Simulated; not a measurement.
Starting geometry of a relaxation of a model of amorphous W₂₄O₇₂, as a machine-learned potential (CHGNet) left it. It is a model cell: composition and starting density were chosen by hand, and all elements were melted together.

```
CELL_PARAMETERS angstrom
     11.26804     0.00000     0.00000
      0.00000    11.26804     0.00000
      0.00000     0.00000    11.26804
ATOMIC_POSITIONS crystal
  W  0.92747 0.46764 0.79531
  W  0.44245 0.44039 0.05997
  W  0.01556 0.85088 0.22883
  W  0.40921 0.61264 0.50892
  W  0.78547 0.94348 0.73969
  W  0.91919 0.16446 0.08246
  W  0.61360 0.13023 0.19180
  W  0.30127 0.03805 0.25962
  W  0.68816 0.79739 0.14697
  W  0.83019 0.50588 0.34216
  W  0.41925 0.72710 0.19526
  W  0.77044 0.34963 0.61436
  W  0.38671 0.14622 0.94251
  W  0.43299 0.82056 0.90348
  W  0.31237 0.36878 0.56983
  W  0.17791 0.63771 0.04132
  W  0.06264 0.77345 0.76507
  W  0.86601 0.07280 0.43287
  W  0.53516 0.13723 0.63031
  W  0.61123 0.66296 0.68316
  W  0.07976 0.09714 0.79511
  W  0.76795 0.48413 0.07794
  W  0.09905 0.30217 0.33550
  W  0.29048 0.91749 0.59704
  O  0.85047 0.80537 0.18941
  O  0.22526 0.17514 0.30945
  O  0.58437 0.66173 0.52004
  O  0.07659 0.22491 0.70980
  O  0.55635 0.72679 0.84394
  O  0.62751 0.27536 0.24159
  O  0.08406 0.91142 0.85085
  O  0.15844 0.94950 0.24295
  O  0.38080 0.87831 0.24932
  O  0.70882 0.53717 0.69763
  O  0.01678 0.24161 0.19298
  O  0.82089 0.21299 0.54955
  O  0.05091 0.40125 0.85666
  O  0.60996 0.42540 0.02187
  O  0.41324 0.37857 0.19662
  O  0.52489 0.15230 0.05095
  O  0.46868 0.08807 0.27432
  O  0.32846 0.76826 0.02255
  O  0.15641 0.68551 0.87875
  O  0.76001 0.91184 0.89084
  O  0.14978 0.79640 0.63062
  O  0.36240 0.77379 0.54079
  O  0.45389 0.44428 0.50412
  O  0.71623 0.65541 0.06260
  O  0.69386 0.49002 0.23992
  O  0.61411 0.28956 0.64843
  O  0.68568 0.81268 0.67550
  O  0.29238 0.38726 0.72068
  O  0.18047 0.41116 0.26372
  O  0.48658 0.59439 0.11997
  O  0.26099 0.54424 0.53189
  O  0.89146 0.54121 0.18327
  O  0.07603 0.52568 0.06264
  O  0.80897 0.33650 0.78150
  O  0.28179 0.98007 0.44899
  O  0.00034 0.16380 0.94095
  O  0.37113 0.30796 0.97207
  O  0.66341 0.95860 0.17228
  O  0.07737 0.77295 0.09030
  O  0.05513 0.74096 0.32867
  O  0.41608 0.64538 0.34681
  O  0.45874 0.17283 0.80150
  O  0.59184 0.09786 0.49246
  O  0.81710 0.98002 0.55656
  O  0.91253 0.82494 0.71679
  O  0.53126 0.80857 0.06401
  O  0.42889 0.99465 0.64127
  O  0.23161 0.12022 0.88335
  O  0.39348 0.22147 0.57046
  O  0.26406 0.66061 0.19349
  O  0.75432 0.10546 0.32243
  O  0.65842 0.05664 0.72106
  O  0.59723 0.74575 0.26959
  O  0.33590 0.83036 0.77526
  O  0.98556 0.61913 0.75094
  O  0.17231 0.32268 0.49088
  O  0.84309 0.33979 0.06864
  O  0.45148 0.97953 0.91972
  O  0.95806 0.01550 0.12667
  O  0.73805 0.42811 0.46873
  O  0.30906 0.07511 0.10097
  O  0.91919 0.05121 0.75713
  O  0.93924 0.94714 0.35493
  O  0.00185 0.16495 0.41944
  O  0.30785 0.52700 0.99948
  O  0.96337 0.40352 0.37154
  O  0.84120 0.64379 0.40896
  O  0.18187 0.02080 0.67237
  O  0.45215 0.60515 0.68389
  O  0.92003 0.43500 0.62418
  O  0.75735 0.13796 0.07900
  O  0.83737 0.52704 0.92656
```

The numbers are results of PBE, scalar-relativistic without spin-orbit coupling (plane waves to 420 eV, PAW), not measurements. Sampling: the zone centre alone; Fermi-Dirac width 0.02 eV; no spin polarisation. The cell may change its shape at fixed volume.

Cut-offs for bonds: W-W 3.04 Å, W-O 2.60 Å, O-O 1.58 Å. Two cations that share two anions don't count as bonded, nor two that share one unless they lie closer than W-W 2.95 Å.

Task: What does the relaxation do?

Result: The energy falls by 25 meV/atom in 17 steps, and the largest force component goes from 1.37 to 0.028 eV/Å. Self-consistency was reached. Stress components of up to 1.1 GPa stay. Mean coordination at one set of cut-offs (metal atoms count anions alone where O, N, F or Cl are present): W 5.62 to 5.62, O 1.88 to 1.88. A later run seeded with moments lost them.

Task: Which 6 atoms move most, and how (Å, apart from the cell's own change and a common shift)?

Result: 
| atom | dx | dy | dz |
|---|---|---|---|
| O34 | 0.10 | 0.50 | 0.25 |
| O53 | -0.18 | -0.36 | -0.34 |
| O35 | -0.16 | -0.33 | 0.10 |
| O30 | -0.02 | -0.30 | 0.14 |
| O80 | 0.11 | 0.16 | -0.19 |
| W6 | 0.04 | -0.27 | 0.00 |
